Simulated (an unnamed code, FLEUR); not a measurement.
An unnamed-code input for a self-consistent single point of IrOs (P-6m2, 2 atoms in the cell) (DFT, PBEsol, plane waves, PAW files made with PBE):

Unnamed-code input:
```yaml
# IrOs
crystal:
  lattice:
    - [2.751933, 0.000000, 0.000000]
    - [-1.375967, 2.383244, 0.000000]
    - [0.000000, 0.000000, 4.374094]
  atoms:
    - { symbol: Os, position: [0.333333, 0.666667, 0.000000] }
    - { symbol: Ir, position: [0.666667, 0.333333, 0.500000] }
basis:
  ecutwfc: 420.0 eV
kpoints:
  mp_grid: { grid: [13, 13, 8] }
hamiltonian:
  xc: pbesol
  pseudopotentials: { paw: { folder: ./paw }, kind: paw }
scf:
  occupations: { method: fermi_dirac, width: 0.1 eV }
output:
  forces: true
  eigenvalues: true
  stress: true
```

### Question
Write the same calculation as an input for FLEUR.

### Answer
One input that does it, except for the stress, which this FLEUR input does not give (other inputs are possible):

Input of the input generator:

```
IrOs crystal
&input film=f /
5.2003998060 0.0000004440 0.0000000000
-2.6002002875 4.5036781199 0.0000000000
0.0000000000 0.0000000000 8.2658397034
1.0
1.0 1.0 1.0

2
76 0.3333333333 0.6666666667 0.0000000000
77 0.6666666667 0.3333333333 0.5000000000

&comp jspins=1 /
&exco xctyp='PBEs' /
&kpt div1=13 div2=13 div3=8 gamma=t /
&end /
```

```xml
<?xml version="1.0" encoding="UTF-8" standalone="no"?>
<fleurInput fleurInputVersion="0.39">
   <comment>
      IrOs crystal                                                                                        
   </comment>
   <calculationSetup>
      <cutoffs Kmax="4.1" Gmax="12.3" GmaxXC="12.3" numbands="0"/>
      <scfLoop itmax="100" minDistance="0.00001" maxIterBroyd="25" imix="Anderson" alpha="0.05" precondParam="0.0" spinf="2.0"/>
      <coreElectrons ctail="T" frcor="F" kcrel="0" coretail_lmax="0"/>
      <xcFunctional name="PBEs" relativisticCorrections="F"/>
      <magnetism jspins="1"/>
      <soc l_soc="F" theta="0.0" phi="0.0" spav="F"/>
      <expertModes spex="0" secvar="F"/>
      <geometryOptimization l_f="T" forcealpha="1.0" forcemix="BFGS" epsdisp="0.00001" epsforce="0.00001"/>
      <ldaU l_linMix="F" mixParam="0.05" spinf="1.0"/>
   </calculationSetup>
   <cell>
      <bzIntegration valenceElectrons="29.0" mode="hist" fermiSmearingEnergy="0.00367493">
         <kPointListSelection listName="default-1"/>
         <!-- k-points included here -->
         <xi:include xmlns:xi="http://www.w3.org/2001/XInclude" href="kpts.xml"> </xi:include>
      </bzIntegration>
      <!-- symmetry operations included here -->
      <xi:include xmlns:xi="http://www.w3.org/2001/XInclude" href="sym.xml"> </xi:include>
      <bulkLattice scale="1.0">
         <bravaisMatrix>
            <row-1>    5.2003998060000001     0.0000004440000000     0.0000000000000000</row-1>
            <row-2>   -2.6002002874999999     4.5036781199000000     0.0000000000000000</row-2>
            <row-3>    0.0000000000000000     0.0000000000000000     8.2658397033999993</row-3>
         </bravaisMatrix>
      </bulkLattice>
   </cell>
   <atomSpecies>
      <species name="Osmium (Os)" element="Os" atomicNumber="76">
         <mtSphere radius="2.43" gridPoints="839" logIncrement="0.016"/>
         <atomicCutoffs lmax="10" lnonsphr="8"/>
         <electronConfig flipSpins="F">
            <coreConfig>(1s1/2) (2s1/2) (2p1/2) (2p3/2) (3s1/2) (3p1/2) (3p3/2) (4s1/2) (3d3/2) (3d5/2) (4p1/2) (4p3/2) (5s1/2) (4d3/2) (4d5/2) (4f5/2) (4f7/2)</coreConfig>
            <valenceConfig>(5p1/2) (5p3/2) (6s1/2) (5d3/2) (5d5/2)</valenceConfig>
            <stateOccupation state="(5d3/2)" spinUp="1.2" spinDown="1.2"/>
            <stateOccupation state="(5d5/2)" spinUp="1.8" spinDown="1.8"/>
         </electronConfig>
         <energyParameters s="6" p="6" d="5" f="5"/>
         <lo type="SCLO" l="1" n="5" eDeriv="0"/>
      </species>
      <species name="Iridium (Ir)" element="Ir" atomicNumber="77">
         <mtSphere radius="2.43" gridPoints="839" logIncrement="0.016"/>
         <atomicCutoffs lmax="10" lnonsphr="8"/>
         <electronConfig flipSpins="F">
            <coreConfig>(1s1/2) (2s1/2) (2p1/2) (2p3/2) (3s1/2) (3p1/2) (3p3/2) (4s1/2) (3d3/2) (3d5/2) (4p1/2) (4p3/2) (5s1/2) (4d3/2) (4d5/2) (4f5/2) (4f7/2)</coreConfig>
            <valenceConfig>(5p1/2) (5p3/2) (6s1/2) (5d3/2) (5d5/2)</valenceConfig>
            <stateOccupation state="(5d3/2)" spinUp="1.4" spinDown="1.4"/>
            <stateOccupation state="(5d5/2)" spinUp="2.1" spinDown="2.1"/>
         </electronConfig>
         <energyParameters s="6" p="6" d="5" f="5"/>
         <lo type="SCLO" l="1" n="5" eDeriv="0"/>
      </species>
   </atomSpecies>
   <atomGroups>
      <atomGroup species="Osmium (Os)">
         <relPos label="                   1">1.000/3.000 -1.000/3.000 .0000000000</relPos>
         <force calculate="T" relaxXYZ="TTT"/>
      </atomGroup>
      <atomGroup species="Iridium (Ir)">
         <relPos label="                   2">-1.000/3.000 1.000/3.000 1.000/2.000</relPos>
         <force calculate="T" relaxXYZ="TTT"/>
      </atomGroup>
   </atomGroups>
   <output dos="F" band="F" slice="F">
      <checks vchk="F" cdinf="F"/>
      <bandDOS minEnergy="-.5*Htr" maxEnergy="0.5*Htr" sigma="0.015" storeEVData="T"/>
      <vacuumDOS vacdos="F" integ="F" star="F" nstars="0" locx1="0.0" locy1="0.0" locx2="0.0" locy2="0.0" nstm="0" tworkf="0.0"/>
      <unfoldingBand unfoldBand="F" supercellX="1" supercellY="1" supercellZ="1"/>
      <plotting iplot="0" polar="F">
         <plot TwoD="T" vec1="  1.0  0.0  0.0" vec2="  0.0  1.0  0.0" vec3="  0.0  0.0  1.0" zero="  0.0  0.0  0.0" file="plot"/>
      </plotting>
      <chargeDensitySlicing numkpt="0" minEigenval="0.0" maxEigenval="0.0" nnne="0" pallst="F"/>
      <specialOutput eonly="F"/>
      <magneticCircularDichroism mcd="F" energyLo="-10.0" energyUp="0.0"/>
   </output>
  <!-- We include the file relax.xml here to enable relaxations (see documentation) -->
  <xi:include xmlns:xi="http://www.w3.org/2001/XInclude" href="relax.xml"> <xi:fallback/> </xi:include>
</fleurInput>
```

Basis settings and potentials, where a program has them, do not carry over. This input uses DFT, PBEsol, all-electron FLAPW (FLEUR), scalar-relativistic valence.

The starting cell comes from a database of computed structures (which also holds hypothetical and non-ambient phases and stackings), without a prior relaxation at this level. Its lattice was rescaled by a random factor within 2.5 % of one. For this run, on top of that: lattice scaled by 0.98.
